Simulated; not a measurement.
# How far PBE and PBEsol part for CrPdO2, isotropic strain −2.22 %

Start from CrPdO₂ (space group R-3m, No. 166; a = 2.968 Å, c = 18.140 Å (hexagonal axes); ferromagnetic; a model cell, its experimental status unchecked; relaxed with 0.1 eV smearing).

(Cell as relaxed with PBE.)

Levels (PAW): PBE (420 eV, no SOC); PBEsol (420 eV, scalar-relativistic without spin-orbit coupling).

Each level relaxes its own structure.

```csv
base,PBE,PBEsol
volume per atom,11.53 Å³,11.01 Å³
lattice parameter a,2.968 Å,2.916 Å
band gap,zero,zero
largest site moment,2.31 μB,2.24 μB
```

It is then changed as follows: an isotropic linear strain of −2.22 %; the atoms relax in the strained cell.

```json
[
 {"quantity": "pressure (mean of the normal stresses, compression positive)", "PBE": "14.4 GPa", "PBEsol": "16.3 GPa"},
 {"quantity": "energy relative to the base (free energy F)", "PBE": "+32 meV/atom", "PBEsol": "+34 meV/atom"},
 {"quantity": "largest site moment", "PBE": "2.24 μB", "PBEsol": "2.16 μB"}
]
```

PBE's pressure lies 1.97 GPa below PBEsol's; PBE's energy relative to the base lies 2.8 meV/atom below PBEsol's; PBE's largest site moment lies 0.08 μB above PBEsol's. Neither level is exact; PBEsol is the comparison here, not a measurement.

Whether these cells are dynamically stable was not tested. No Hubbard U is applied and the magnetic state is the run's own (CrPdO2 ferromagnetic); other magnetic orders, which need larger cells, were not tried and can change the gap.
